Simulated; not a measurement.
Effective masses and thermopower of Si (P6_3/mmc)

Data:

```xyz
4
Lattice="3.8248 0.0000 0.0000 -1.9124 3.3124 0.0000 0.0000 0.0000 6.3234" Properties=species:S:1:pos:R:3 pbc="T T T"
Si     0.0000     2.2082     0.3983
Si     1.9124     1.1041     5.9251
Si     1.9124     1.1041     3.5601
Si     0.0000     2.2082     2.7634
```

Computed with HSE06, rigid bands (plane waves, PAW, scalar-relativistic). Geometry: cell and atoms relaxed with PBEsol.

- band gap = 0.96 eV
- electron conductivity mass (300 K, dilute) = 0.197 (x), 0.197 (y), 1.08 (z) mₑ
- hole conductivity mass (300 K, dilute) = 0.35 (x), 0.35 (y), 0.57 (z) mₑ
- effective density of states N_c (300 K) = 2.7e19 cm⁻³
- effective density of states N_v (300 K) = 1.3e19 cm⁻³
- density-of-states mass, electrons = 1.04 mₑ
- density-of-states mass, holes = 0.66 mₑ
- Seebeck coefficient, n-type 1e19 cm⁻³, 300 K = -301 μV/K
- Seebeck coefficient, p-type 1e19 cm⁻³, 300 K = 242 μV/K
- best p-type power factor at 300 K for τ = 10 fs (best axis; densities from 1e16 to 1e21 cm⁻³ tried, whether or not they can be reached) = 6.0 μW/(cm·K²) at 3e19 cm⁻³

Rigid bands; masses and Seebeck coefficients take one relaxation time τ for all states and one kind of carrier; polarons and phonon drag are left out. Spin-orbit coupling is left out; where it splits the top of the valence band, N_v and the p-type Seebeck coefficient come out somewhat high without it. Geometry: cell and atoms relaxed with PBEsol.

Si (P6_3/mmc) is not the form stable at room temperature and pressure; it is a metastable, high-pressure, high- or low-temperature or hypothetical form.
